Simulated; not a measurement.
# A self-consistent single point of Ir (Fm-3m, 1 atom in the cell) with the unnamed code

Computed with PBE, PAW files (plane waves; the unnamed code).

Input:

Unnamed-code input:
```yaml
crystal:
  lattice:
    - [0.00000000, 1.95066700, 1.95066700]
    - [1.95066700, 0.00000000, 1.95066700]
    - [1.95066700, 1.95066700, 0.00000000]
  atoms:
    - { symbol: Ir, position_ang: [0.00000000, 0.00000000, 0.00000000] }
kpoints:
  mp_grid: { grid: [14, 14, 14] }
hamiltonian:
  xc: pbe
  pseudopotentials: { paw: { folder: ./paw }, kind: paw }
scf:
  occupations: { method: gaussian, width: 0.01 Ry }
output:
  forces: true
  eigenvalues: true
  stress: true
```

Output (repeated stretches shortened):

```
WARN basis.ecutwfc = 420 eV, the default
WARN dft: RAYON_NUM_THREADS=1 ignored (pool sized by the plan → 1); use --threads N
Pseudopotentials: kind: paw
Pseudopotential: Ir, paw, valence charge 17
Crystal: 1 atoms, lattice volume = 14.845 Å³
Basis set: ecut = 420 eV, 283 PW (Γ), exchange–correlation on 40×40×40 points (8 copies of the dense FFT grid, shifted against one another)
Bands: 13, of which v1, the nominal top of the filled ones, is band 9 counted from 1 (8 counted from 0)
Symmetry: 48 space group operations
Space group: Fm-3m (ITA 225), of the structure as read, at distance tolerance 2.5e-5 Å
k-points: 104 of 2744
Initial density: superposition of atomic densities (chi_scale 0.1, normalization cell)
Initial wavefunctions: pseudopotential atomic-orbital guess
Eigensolver: davidson
Functional: x = pbe(κ = 0.804, μ = 0.2195149727645171), c = pbe(β = 0.06672455060314922)
SCF iter   1: F=—  HF=-11936.899958 eV  |F-HF|=—  |Δ(HF+E_count)|=         —  Δρ=4.75e-2  dr2=2.50e-1  ethr=3.10e-3  ⟨swp⟩=5.0  Hψ=6865  notcnv=0
all-band conjugate gradients solve this SCF's bands
preconditioner: auto → none
SCF iter   2: F=—  HF=-11936.838071 eV  |F-HF|=—  |Δ(HF+E_count)|=   6.19e-2  Δρ=2.47e-2  dr2=6.23e-2  ethr=1.47e-3  ⟨swp⟩=2.0  Hψ=2549  notcnv=0  defer=36
SCF iter   3: F=—  HF=-11936.821431 eV  |F-HF|=—  |Δ(HF+E_count)|=   1.66e-2  Δρ=2.10e-3  dr2=2.05e-4  ethr=3.66e-4  ⟨swp⟩=2.0  Hψ=2099  notcnv=0  defer=36
SCF iter   4: F=—  HF=-11936.821714 eV  |F-HF|=—  |Δ(HF+E_count)|=   2.83e-4  Δρ=2.45e-4  dr2=8.22e-6  ethr=1.21e-6  ⟨swp⟩=2.8  Hψ=2301  notcnv=0  defer=36
SCF iter   5: F=—  HF=-11936.821714 eV  |F-HF|=—  |Δ(HF+E_count)|=   7.49e-8  Δρ=1.48e-5  dr2=8.65e-9  ethr=5.88e-10  ⟨swp⟩=5.3  Hψ=6476  notcnv=0
SCF iter   6: F=-11936.821714 eV  HF=-11936.821714 eV  |F-HF|=1.82e-10  |Δ(HF+E_count)|=   5.69e-9  Δρ=1.64e-6  dr2=3.36e-10  ethr=5.09e-11  ⟨swp⟩=1.0  Hψ=4017  notcnv=0
SCF 1 converged in 6 iterations: F = -11936.821714 eV  dr2 = 3.36e-10
SCF converged after 6 iterations
Free energy (F): -11936.821714 eV
Harris-Foulkes:  -11936.821714 eV  (|F-HF|=1.82e-10)
Internal energy: -11936.808447 eV  (E = F + TS)
E sigma→0 (E₀):  -11936.815080 eV
Entropy (-TS):   -0.013267 eV (-13.267 meV/atom)
Fermi energy:    24.188400 eV
--- Per-component energies (eV) ---
  E_band       = -105.199161
  E_kinetic    = 538.499625
  E_local      = -1152.789388  (includes V_loc(G=0)·N_el)
  E_nonlocal   = 189.644611
  E_hartree    = 427.912428
  E_xc         = -229.781308
  E_vxc        = -256.072906  (∫ρ·V_xc dr)
  E_paw        = -9264.991176  (= ΣΔE_a)
  E_vpaw       = -280.307071  (= ΣTr[D̂ρ^β])
  E_aug_tail   = 0.000375  (compensation charges beyond the density's cutoff)
  E_ewald      = -2445.303614
  E_smearing   = -0.013267  (= −TS)
  E_closure    = -0.000000  (closes the sum)
  Σ components = -11936.821714   (vs F -11936.821714, Δ=0.00e0)
--- Forces (eV/Å), atoms counted from 1 ---
  atom   1  Ir    -0.00000000    -0.00000000     0.00000000
  max |Σ_I F_I| component: 1.31e-31 eV/Å
--- Stress (GPa, compression-positive) ---
       -7.617552      -0.000000      -0.000000
       -0.000000      -7.617552       0.000000
       -0.000000       0.000000      -7.617552
  P = ⅓ Tr σ = -7.6176 GPa (-76.176 kbar)
  The stress holds the Pulay correction. Without it, at fixed plane waves, as pw.x and ABINIT print it: P = -7.6927 GPa
--- Band table (eV; the first three rows and the last of 104) ---
  k-point 0: bands = ["-68.5189", "-24.9834", "-24.9834", "-24.9834", "13.6519", "20.6651", "20.6651", "20.6651", "23.1609", "23.1609", "38.0188", "43.2585", "43.2585"]
  k-point 1: bands = ["-68.5164", "-25.0175", "-24.9882", "-24.9882", "13.8682", "20.5542", "20.7558", "20.7558", "23.1045", "23.1045", "38.3818", "42.2710", "43.6106"]
  k-point 2: bands = ["-68.5091", "-25.1121", "-25.0014", "-25.0014", "14.4798", "20.2998", "20.9667", "20.9667", "23.0172", "23.0172", "39.3043", "40.4781", "44.6189"]
  k-point 103: bands = ["-68.4494", "-25.4652", "-25.3807", "-25.2367", "18.3344", "19.1342", "20.4001", "22.7715", "25.6458", "32.0436", "32.0916", "33.7379", "37.0295"]
```

The run converged in 6 iterations.

The starting cell comes from a database of computed structures (which also holds hypothetical and non-ambient phases and stackings), without a prior relaxation at this level. Its lattice was rescaled by a random factor within 2.5 % of one. Spin-orbit coupling is off. Spin polarisation is off. With a pressure of about -8 GPa the cell is away from its equilibrium volume at this level. The unnamed code's pressure includes its estimate of the finite-basis (Pulay) stress.
